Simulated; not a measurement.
The parent structure is CoAs3 (space group Im-3, No. 204; non-magnetic).

```
CELL_PARAMETERS angstrom
     -4.07530     4.07530     4.07530
      4.07530    -4.07530     4.07530
      4.07530     4.07530    -4.07530
ATOMIC_POSITIONS crystal
  Co 0.50000 0.00000 0.00000
  Co 0.00000 0.50000 0.00000
  Co 0.50000 0.50000 0.50000
  Co 0.00000 0.00000 0.50000
  As 0.49320 0.34089 0.15231
  As 0.50680 0.65911 0.84769
  As 0.18858 0.34089 0.84769
  As 0.81142 0.65911 0.15231
  As 0.15231 0.49320 0.34089
  As 0.84769 0.50680 0.65911
  As 0.84769 0.18858 0.34089
  As 0.15231 0.81142 0.65911
  As 0.34089 0.15231 0.49320
  As 0.65911 0.84769 0.50680
  As 0.34089 0.84769 0.18858
  As 0.65911 0.15231 0.81142
```

Cartesian axes are those of the cell as printed.

All numbers come from PBEsol, PAW, 420 eV (no SOC).

Strains are applied to the cell and any free atomic positions relax; under biaxial strain the out-of-plane vector relaxes too; under stress the whole cell relaxes.

One change was made to it. Results:

```json
[
 {"quantity": "energy relative to the base (free energy F)", "base": "0 meV/atom", "after": "+4.9 meV/atom"},
 {"quantity": "shortest interatomic distance", "base": "4.365 bohr", "after": "4.317 bohr"}
]
```

Task: What was done to the base?
A. biaxial strain −1.27 %, plane normal [110], relaxed out of plane
B. uniaxial stress, 1 GPa compression along z
C. biaxial strain −1.99 %, plane normal [111], relaxed out of plane

Result: A, biaxial strain −1.27 %, plane normal [110], relaxed out of plane. For comparison, the energy relative to the base in the other runs: biaxial strain −1.99 %, plane normal [111], relaxed out of plane gives +12 meV/atom; uniaxial stress, 1 GPa compression along z gives +0.2 meV/atom.

Stability under load was not tested beyond the relaxation. Starting moments died away, wholly or in part, for the base; another magnetic solution may exist. All final runs are without spin polarisation.
